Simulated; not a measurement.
Base system: GaN (space group P4_2/mnm, No. 136; a hypothetical phase, not in the database extracts checked).

```cif
data_Ga4N4
_chemical_formula_sum 'Ga4 N4'
_space_group_name_H-M_alt 'P42/mnm'
_space_group_IT_number 136
_space_group_name_Hall '-P 4n 2n'
_cell_length_a 5.47037
_cell_length_b 5.47037
_cell_length_c 3.18290
_cell_angle_alpha 90.000
_cell_angle_beta 90.000
_cell_angle_gamma 90.000
loop_
_atom_site_label
_atom_site_type_symbol
_atom_site_symmetry_multiplicity
_atom_site_Wyckoff_symbol
_atom_site_fract_x
_atom_site_fract_y
_atom_site_fract_z
_atom_site_occupancy
Ga1 Ga 4 g 0.17939 0.17939 0.50000 1
N1 N 4 f 0.31752 0.31752 0.00000 1
```

Levels (PAW): PBEsol (420 eV, no spin-orbit coupling); HSE06 (420 eV, no spin-orbit coupling).

Its gap is 1.87 eV with PBEsol and 3.18 eV with HSE06.

One thing is altered: a hydrostatic pressure of 10 GPa.

With PBEsol the gap becomes 2.17 eV.

Problem. If the HSE06 correction stayed the same, what would the HSE06 gap be, and what does the HSE06 run give?

Solution. A rigid correction of +1.31 eV gives 3.48 eV. The HSE06 run gives 3.52 eV, close to the rigid estimate. The remaining 0.04 eV can't be put down to pressure alone, since the HSE06 k-meshes differ (4×4×6 without pressure, 4×4×8 under it).

Single points use the geometry relaxed with PBEsol. HSE06 gaps are upper bounds (no full band path). Load acts through the strain it causes; cell and atoms are relaxed under it. No phonon test of stability was made. No other phases were tried under pressure.
